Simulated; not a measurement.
Consider O vacancy in beta Ga2O3, charge state +2. The step: a nearby O atom hops onto the vacant site (strongly reconstructed ends); the atom moves 2.74 Å along (-0.16, -0.47, -0.31) of the unit cell; at the start one Ga stands off the lattice site; at the end one Ga stands off the lattice site; from a vacant O site with 3 nearest neighbours to a vacant O site with 4 nearest neighbours; the moving atom starts with neighbours Ga at 1.91, Ga at 1.99, Ga at 2.08, Ga at 2.25 Å and ends with Ga at 1.88, Ga at 1.94, Ga at 1.98 Å. A PBE band (plane-wave PAW, the Γ point alone, 120 host sites, 42 SCF runs with any check of the saddle's order, static, no finite-size correction) gives a forward barrier of 1.54 eV. The saddle point's order was not checked. The charge state is imposed; whether it is stable for some Fermi level was not computed. Forms of the defect that were not tried may lie lower. The start lies 0.16 eV above the end (PBE).

Single points at the band's start and saddle point can refine it. Rough cost of one point, in units of the band's mean SCF on the same machine:

| Level | Cost of one point |
|---|---|
| PBE, a 2×2×2 k-point mesh shifted by half a step | about 9 |
| r2SCAN at 500 eV, the Γ point alone | about 3 |

Task: Which of these move the barrier by more than 0.1 eV, and how far does each move it?

Result: PBE, a 2×2×2 k-point mesh shifted by half a step: +0.01 eV; r2SCAN at 500 eV, the Γ point alone: +0.18 eV. Each functional is compared with PBE at the same k-points.

The program is an electronic-structure code.
